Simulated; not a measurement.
The reference is ZnS in the zinc blende structure (space group F-43m, No. 216; a = 5.3566 Å). Axes: x, y, z lie along the cube axes.

Calculations: PBEsol, scalar-relativistic without spin-orbit coupling.

Before the change:

| Property | Value |
|---|---|
| Valence-band top at Γ | 0.00, 0.00, 0.00 eV |

The change: compressive biaxial strain of 0.50 % in the plane normal to [001], as in epitaxy on a mismatched substrate; the out-of-plane cell vector and the atoms relax.

**Question.** What happens to the in-plane stress, valence-band top at Γ and out-of-plane strain?

**Answer.** The mean in-plane stress (compression positive) amounts to +0.5 GPa; the valence-band top at Γ (three highest levels, from the VBM) changes from 0.00, 0.00, 0.00 eV to 0.00, 0.00, -0.04 eV; the out-of-plane strain comes out as +0.59 %.

The levels and masses belong to the bands next to the band gap. No phonon test of stability was made.
